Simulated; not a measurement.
**Carrier properties of TlBr under load (space group P4/mmm)**

```
CELL_PARAMETERS angstrom
      3.89036     0.00000     0.00000
      0.00000     3.89036     0.00000
      0.00000     0.00000     4.15821
ATOMIC_POSITIONS crystal
  Tl 0.00000 0.00000 0.00000
  Br 0.50000 0.50000 0.50000
```

These are r2SCAN+D4 with spin-orbit coupling, rigid bands (plane waves, PAW) values and carry that method's errors. Condition of this run: biaxial stress xx = yy = 2 GPa (compression positive) (the target of the relaxation). Cell: cell and atoms relaxed with r2SCAN+d4, then loaded as said.

| Property | Value |
|---|---|
| band gap | 1.44 eV |
| electron conductivity mass (300 K, dilute) | 0.31 (x), 0.31 (y), 0.35 (z) mₑ |
| hole conductivity mass (300 K, dilute) | 0.52 (x), 0.52 (y), 0.34 (z) mₑ |
| effective density of states N_c (300 K) | 4.6e18 cm⁻³ |
| effective density of states N_v (300 K) | 7.0e18 cm⁻³ |
| density-of-states mass, electrons | 0.32 mₑ |
| density-of-states mass, holes | 0.43 mₑ |
| Seebeck coefficient, n-type 1e19 cm⁻³, 300 K | -160 μV/K |
| best n-type power factor at 300 K for τ = 10 fs (best axis; densities from 1e16 to 1e21 cm⁻³ tried, whether or not they can be reached) | 3.0 μW/(cm·K²) at 3e20 cm⁻³ |
| Seebeck coefficient, p-type 1e19 cm⁻³, 300 K | 196 μV/K |

Rigid bands; masses and Seebeck coefficients take one relaxation time τ for all states and one kind of carrier; polarons and phonon drag are left out. Geometry: cell and atoms relaxed with r2SCAN+D4.
